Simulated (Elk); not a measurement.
# Input and output of a self-consistent single point for Cr3Fe (I4/mmm, 4 atoms in the cell) (Elk)

Computed with Elk with LDA (PW92), all-electron FP-LAPW, Elk's shipped species files, APW+lo basis with extra local orbitals.

Input as run:

```
tasks
  0

spinpol
  .true.

reducebf
  0.8

rgkmax
  7.5

gmaxvr
  16.0

nxlo
  2

lorbcnd
  .true.

rmtscf
  0.88

lmaxi
  3

nempty
  12

swidth
  0.00367493

maxscl
  100

avec
   -3.1994291612    3.1994291612    7.6270385739
    3.1994291612   -3.1994291612    7.6270385739
    3.1994291612    3.1994291612   -7.6270385739

atoms
  2
  'Cr.in'
  3
  0.5000000000  0.5000000000  0.0000000000    0.0 0.0 0.0
  0.7500000000  0.2500000000  0.5000000000    0.0 0.0 0.0
  0.2500000000  0.7500000000  0.5000000000    0.0 0.0 0.0
  'Fe.in'
  1
  0.0000000000  0.0000000000  0.0000000000    0.0 0.0 -1.0

ngridk
  6 6 6
```

The program printed (abridged):

```
│ Elk code version 10.2.4 │

All units are atomic (Hartree, Bohr, etc.)

│ Ground-state run starting from atomic densities │

Lattice vectors :
  -3.199429161       3.199429161       7.627038574
   3.199429161      -3.199429161       7.627038574
   3.199429161       3.199429161      -7.627038574

Unit cell volume      :    312.2920524
Brillouin zone volume :   0.7942892287

Muffin-tin inner radius fraction :   0.1000000000E-01

Nuclei treated as point charges

Species :    1 (Cr)
 parameters loaded from : Cr.in
 name : chromium
 nuclear charge    :   -24.00000000
 electronic charge :    24.00000000
 atomic mass :    94783.09194
 muffin-tin radius :    2.112000000
 number of radial points in muffin-tin :    497
 atomic positions (lattice), magnetic fields (Cartesian) :
   1 :   0.50000000  0.50000000  0.00000000    0.00000000  0.00000000  0.00000000
   2 :  -0.25000000  0.25000000  0.50000000    0.00000000  0.00000000  0.00000000
   3 :   0.25000000 -0.25000000  0.50000000    0.00000000  0.00000000  0.00000000

Species :    2 (Fe)
 parameters loaded from : Fe.in
 name : iron
 nuclear charge    :   -26.00000000
 electronic charge :    26.00000000
 atomic mass :    101799.2074
 muffin-tin radius :    2.112000000
 number of radial points in muffin-tin :    497
 atomic positions (lattice), magnetic fields (Cartesian) :
   1 :   0.00000000  0.00000000  0.00000000    0.00000000  0.00000000 -1.00000000

Total number of atoms per unit cell :    4

Spin treatment :
 spin-polarised
 global magnetic field (Cartesian) :    0.000000000       0.000000000       0.000000000
 collinear magnetisation in z-direction

Number of Bravais lattice symmetries :   16
Number of crystal symmetries         :   16
Crystal has inversion symmetry
Real symmetric eigensolver will be used

k-point grid :      6     6     6
k-point offset :    0.000000000       0.000000000       0.000000000
k-point set is reduced with full crystal symmetry group
   [... lines left out ...]
 potential will be trimmed for |G| > 2 gkmax
Constant for pseudocharge density :    8
Radial integration step length :    4

G-vector grid sizes :     48    48    48
Number of G-vectors :    21643

Maximum angular momentum used for
 APW functions                      :    8
 outer part of muffin-tin           :    6
 inner part of muffin-tin           :    3

Total nuclear charge    :   -98.00000000
Total core charge       :    40.00000000
Total valence charge    :    58.00000000
Total excess charge     :    0.000000000
Total electronic charge :    98.00000000

Effective Wigner radius, rₛ :   0.9128836223

Number of empty states         :   48
Total number of valence states :  154
Total number of core states    :   40

Conduction state local-orbitals added automatically
Total number of local-orbitals :  332

Exchange-correlation functional :      3     0     0
 Perdew-Wang/Ceperley-Alder, Phys. Rev. B 45, 13244 (1992)
 gradient requirement :    0
 local density approximation (LDA)

Smearing type :    3
 Fermi-Dirac
Smearing width :   0.3674930000E-02
Effective electronic temperature (K) :    1160.451112

Mixing type :    3
 Broyden mixing, J. Phys. A: Math. Gen. 17, L317 (1984)

Kohn-Sham potential initialised from atomic data
│ Self-consistent loop started │
│ Loop number : 1 │
 total energy                :     -4410.03633329
 total moment                :   0.9339402548
│ Loop number : 2 │
 total energy                :     -4408.71813887
 total moment                :   0.9954170009
RMS change in Kohn-Sham potential (target) :   0.7149578613     (  0.1000000000E-05)
Absolute change in total energy (target)   :    1.318194427     (  0.1000000000E-03)
│ Loop number : 3 │
 total energy                :     -4412.58017806
 total moment                :    1.064797771
RMS change in Kohn-Sham potential (target) :   0.6274351096     (  0.1000000000E-05)
Absolute change in total energy (target)   :    3.532490590     (  0.1000000000E-03)
│ Loop number : 4 │
 total energy                :     -4413.95045355
 total moment                :    1.225253964
RMS change in Kohn-Sham potential (target) :   0.4511766709     (  0.1000000000E-05)
Absolute change in total energy (target)   :    2.253398132     (  0.1000000000E-03)
│ Loop number : 5 │
 total energy                :     -4414.18150355
   [... lines left out ...]
 total moment                :   0.6976500147
RMS change in Kohn-Sham potential (target) :   0.2536027318E-05 (  0.1000000000E-05)
Absolute change in total energy (target)   :   0.4438553333E-05 (  0.1000000000E-03)
│ Loop number : 47 │
 total energy                :     -4417.20270088
 total moment                :   0.6955920954
RMS change in Kohn-Sham potential (target) :   0.1916451741E-05 (  0.1000000000E-05)
Absolute change in total energy (target)   :   0.1210459959E-04 (  0.1000000000E-03)
│ Loop number : 48 │
 total energy                :     -4417.20270258
 total moment                :   0.6937408244
RMS change in Kohn-Sham potential (target) :   0.1232893425E-05 (  0.1000000000E-05)
Absolute change in total energy (target)   :   0.4728194654E-05 (  0.1000000000E-03)
│ Loop number : 49 │
 total energy                :     -4417.20268832
 total moment                :   0.6909350076
RMS change in Kohn-Sham potential (target) :   0.4718849903E-06 (  0.1000000000E-05)
Absolute change in total energy (target)   :   0.1307800540E-04 (  0.1000000000E-03)
Convergence targets achieved

│ Loop number : 50 │

Energies :
 Fermi                       :     0.404944959037
 sum of eigenvalues          :     -2557.26710034
 electron kinetic            :      4467.87077015
 core electron kinetic       :      4024.98134622
 Coulomb                     :     -8691.21171573
 Coulomb potential           :     -6768.58712758
 nuclear-nuclear             :     -654.172162301
 electron-nuclear            :     -9305.49197927
 Hartree                     :      1268.45242584
 Madelung                    :     -5306.91815194
 xc potential                :     -256.545758990
 xc effective B-field        :    -0.499688036564E-02
 external B-field            :      0.00000000000
 exchange                    :     -185.569227664
 correlation                 :     -8.28389109295
 electron entropic           :    -0.862507793559E-02
 total energy                :     -4417.20268941
 (external B-field energy excluded from total)

Density of states at Fermi energy :    199.5342596
 (states/Hartree/unit cell)

Estimated indirect band gap :   0.2663878060E-03
 from k-point      5 to k-point      9
Estimated direct band gap   :   0.7872187377E-03
 at k-point     22

Charges :
 core                        :    40.00000000
 valence                     :    58.00000000
 interstitial                :    6.900927612
 muffin-tins (core leakage)
  species :    1 (Cr)
   atom    1                 :    22.16779703     (  0.7187939133E-09)
   atom    2                 :    22.20497974     (  0.7353939679E-09)
   atom    3                 :    22.20497974     (  0.7353939679E-09)
  species :    2 (Fe)
   atom    1                 :    24.52131587     (  0.4821032462E-10)
 total in muffin-tins        :    91.09907239
 total calculated charge     :    98.01593841
 total charge                :    98.00000000
 error                       :   0.1593841274E-01

Moments :
 interstitial                :   0.2652543170E-01
 muffin-tins
  species :    1 (Cr)
   atom    1                 :   0.8204777788E-01
   atom    2                 :   0.4342156839E-01
   atom    3                 :   0.4342156839E-01
  species :    2 (Fe)
   atom    1                 :   0.4939686044
 total in muffin-tins        :   0.6628595191
 total moment                :   0.6893849508

│ Self-consistent loop stopped │
```

The run converged in 50 iterations. The count includes the last loop, which Elk runs after its targets are met.

The starting cell comes from a database of computed structures (which also holds hypothetical and non-ambient phases and stackings), without a prior relaxation at this level. The run started with a field on Fe alone and ended with small moments, all parallel. Other magnetic orders weren't tried, so this state need not be the lowest. The total moment was still falling slowly when the targets were met, with no clear sign of levelling off, so the printed moments aren't settled and could end noticeably lower in a longer run. Values depend on the basis (sphere radii, cutoffs, local orbitals), which need not be converged. The log's line on a gap gives a spacing of levels on this mesh, which the program prints for metals too.

Cost on one core of a shared machine: roughly 8 min.
